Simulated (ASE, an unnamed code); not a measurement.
A thermal frame of CuGaSe2 (chalcopyrite), cell Ga16Cu16Se32, begun in the crystal structure [in the CHGNet run: it stayed crystalline; mean temperature 640 K (target 660 K); density 5.24 g/cm³, volume +6 % from the start crystal's], from MD with the machine-learned potential CHGNet 0.3.0 in ASE at 660 K. Calculation: PBE, large-core Se (plane waves, PAW; the unnamed code).

| Property | Result |
|---|---|
| plane-wave cutoff | 420 eV |
| k-points | Γ only |
| Fermi-Dirac width | 0.057 eV |
| spin | not polarised; no spin-orbit coupling |

A check of the k-sampling: on the last frame of the same run a denser mesh moved the PBE, large-core Se forces by 0.041 eV/Å rms, the static pressure by -0.60 GPa and the free energy by -40 meV/atom. Warnings of the run: datasets by core. CHGNet's forces on these frames are only 0.78 times the DFT ones, so the atoms are displaced more than DFT's own dynamics would at this temperature.

```
CELL_PARAMETERS angstrom
     11.40166     0.00000     0.00000
      0.00000    11.44201     0.00000
      0.00000     0.00000    11.30901
ATOMIC_POSITIONS crystal
  Ga 0.26657 0.25169 0.99883
  Ga 0.26856 0.00027 0.23155
  Cu 0.02903 0.01100 0.04527
  Cu 0.99412 0.29279 0.28655
  Se 0.39413 0.37851 0.12023
  Se 0.14218 0.42148 0.37063
  Se 0.13978 0.14763 0.14319
  Se 0.34735 0.11993 0.38451
  Ga 0.02673 0.99221 0.47271
  Ga 0.03060 0.26308 0.73875
  Cu 0.23879 0.25265 0.49988
  Cu 0.25570 0.03296 0.74009
  Se 0.12169 0.12998 0.60286
  Se 0.39360 0.14899 0.87411
  Se 0.38761 0.35979 0.62937
  Se 0.17007 0.38249 0.86029
  Ga 0.24500 0.74513 0.97315
  Ga 0.27219 0.54484 0.22707
  Cu 0.02258 0.48087 0.96864
  Cu 0.01538 0.74949 0.21110
  Se 0.39527 0.88631 0.08575
  Se 0.13102 0.85441 0.34096
  Se 0.12592 0.62575 0.09214
  Se 0.37710 0.66508 0.35687
  Ga 0.01956 0.55776 0.50527
  Ga 0.01092 0.74754 0.74518
  Cu 0.29629 0.73963 0.52417
  Cu 0.29141 0.52109 0.75095
  Se 0.15511 0.63198 0.64421
  Se 0.40165 0.63164 0.88356
  Se 0.37334 0.90108 0.63157
  Se 0.12113 0.89110 0.87528
  Ga 0.75426 0.27013 0.00447
  Ga 0.79379 0.98333 0.26554
  Cu 0.52094 0.02876 0.99376
  Cu 0.48648 0.23420 0.21334
  Se 0.90775 0.38952 0.10938
  Se 0.63889 0.36673 0.35101
  Se 0.65466 0.11941 0.13587
  Se 0.88878 0.12243 0.37448
  Ga 0.50441 0.99230 0.47426
  Ga 0.53109 0.25979 0.74583
  Cu 0.77859 0.25622 0.49777
  Cu 0.80097 0.99129 0.77245
  Se 0.62604 0.12796 0.59608
  Se 0.91187 0.13514 0.85433
  Se 0.89413 0.39231 0.61871
  Se 0.63189 0.38450 0.89320
  Ga 0.77052 0.73058 0.97247
  Ga 0.76890 0.49179 0.25215
  Cu 0.51735 0.52523 0.00812
  Cu 0.49670 0.77319 0.20491
  Se 0.88774 0.87760 0.10826
  Se 0.63136 0.84514 0.35892
  Se 0.65608 0.62944 0.13456
  Se 0.87562 0.63893 0.37911
  Ga 0.49119 0.50203 0.48509
  Ga 0.51517 0.73342 0.72795
  Cu 0.73827 0.77086 0.52709
  Cu 0.74373 0.47466 0.73446
  Se 0.65097 0.60838 0.62060
  Se 0.89364 0.59530 0.86105
  Se 0.89541 0.88758 0.61603
  Se 0.66063 0.87616 0.84115
```

Question: Give the forces on atoms 4, 20, 24, 25, 28, 31, 33, 34, 37, 38, 40, 41, 45, 46, 61, 63 (eV/Å).

Answer: 
```
atom              Fx Fy Fz
----  --------------------
Cu4    0.176 -0.028 -0.367
Cu20   -0.629 -0.078 0.266
Se24    1.277 -0.414 0.268
Ga25  -0.206 -1.847 -0.693
Cu28   0.249 -0.785 -0.159
Se31   1.098 -1.149 -0.223
Ga33    1.608 -1.611 0.696
Ga34  -1.836 -0.808 -0.992
Se37   -0.953 -0.787 1.023
Se38   -0.627 -0.221 0.839
Se40     0.732 1.164 0.533
Ga41    -0.167 0.121 0.341
Se45     0.667 0.301 0.535
Se46    -0.578 0.609 1.612
Se61   -1.314 0.327 -0.729
Se63   0.025 -0.783 -0.137
```
